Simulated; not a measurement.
## AlCr2C: element substitutions

The reference is AlCr₂C (space group P6_3/mmc, No. 194; non-magnetic).

```yaml
crystal:
  lattice:
    - [2.81185, 0.00000, 0.00000]
    - [-1.40592, 2.43513, 0.00000]
    - [0.00000, 0.00000, 12.59915]
  atoms:
    - { symbol: Al, position: [0.33333, 0.66667, 0.75000] }
    - { symbol: Al, position: [0.66667, 0.33333, 0.25000] }
    - { symbol: Cr, position: [0.33333, 0.66667, 0.08437] }
    - { symbol: Cr, position: [0.66667, 0.33333, 0.58437] }
    - { symbol: Cr, position: [0.66667, 0.33333, 0.91563] }
    - { symbol: Cr, position: [0.33333, 0.66667, 0.41563] }
    - { symbol: C, position: [0.00000, 0.00000, 0.00000] }
    - { symbol: C, position: [0.00000, 0.00000, 0.50000] }
```

Each row replaces one element on all its sites; cell and atoms are relaxed.

The values are results of PBEsol, no spin-orbit coupling, not measurements.

```tsv
variant	shortest interatomic distance	c/a ratio
base	1.940 Å	4.481
Cr → Ti	2.090 Å	4.490
C → P	2.348 Å	5.611
Cr → Mo	2.102 Å	4.477
```

Whether these cells are dynamically stable was not tested. As relaxed here, AlCr2P and AlMo2C are hypothetical phases, not in the database extracts checked. For Ti2AlC in this form, whether it has been made was not checked. Starting moments died away, wholly or in part, for the base and C → P; another magnetic solution may exist. The final runs are not spin-polarised. AlCr2P changed shape or symmetry markedly on relaxing and may have left the parent's structure type.
